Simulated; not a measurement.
Migration barriers: Cl vacancy in LaCl3 (P6_3/m), charge state +1

Consider Cl vacancy in LaCl3 (P6_3/m), charge state +1. All values below come from PBE, PAW (plane waves to 420 eV).

Settings: 64 host sites, the relaxed PBE lattice, the Γ point alone, smearing 0.01 eV, spin-restricted, no image-charge correction. No zero-point or tunnelling terms. Spin-orbit coupling is left out. The charge state is imposed; whether it is stable for some Fermi level was not computed. Forms of the defect that were not tried may lie lower.

Barriers: single points on a 2×2×2 k-point mesh shifted by half a step along c at the bands' geometries.

```
Route                                                     Start site over the lowest site run (eV)  Hop (Å)  Forward barrier (eV)  Backward barrier (eV)                                                                                                   Neighbours at the start                              Neighbours at the saddle  Saddle order  Forward, on the band's own sampling (eV)
--------------------------------------------------------  ----------------------------------------  -------  --------------------  ---------------------  ------------------------------------------------------------------------------------------------------------------------  ----------------------------------------------------  ------------  ----------------------------------------
one Cl atom jumps into the vacancy from a nearby Cl site                                      0.00     2.64                  0.27                   0.27                          Cl at 3.28, Cl at 3.33, Cl at 3.36, Cl at 3.53, Cl at 3.57; La at 2.94, La at 2.95, La at 3.09 Å            2 Cl at 3.16, 2 Cl at 3.40; 2 La at 2.77 Å   first order                                      0.27
one Cl atom jumps into the vacancy from a nearby Cl site                                      0.00     3.31                  0.50                   0.50  Cl at 3.28, Cl at 3.38, Cl at 3.41, Cl at 3.44, Cl at 3.48, Cl at 3.53, Cl at 3.60; La at 2.95, La at 3.00, La at 3.01 Å                  Cl at 3.24, Cl at 3.47; La at 2.71 Å   first order                                      0.49
one Cl atom jumps into the vacancy from a nearby Cl site                                      0.00     3.34                  0.54                   0.54                                          Cl at 3.31, 2 Cl at 3.36, 2 Cl at 3.40, 2 Cl at 3.53; 2 La at 2.94, La at 3.07 Å  2 Cl at 2.97, Cl at 3.28; 2 La at 2.77, La at 3.32 Å   first order                                      0.54
```

Paths come from nudged elastic bands with a climbing image. Of the routes that converged and passed our checks, the lowest saddle point lies 0.27 eV above the lowest of the sites run (one Cl atom jumps into the vacancy from a nearby Cl site); other sites, such as split forms, and other routes may lie lower. 

The whole set of runs took very roughly 4 core-hours.
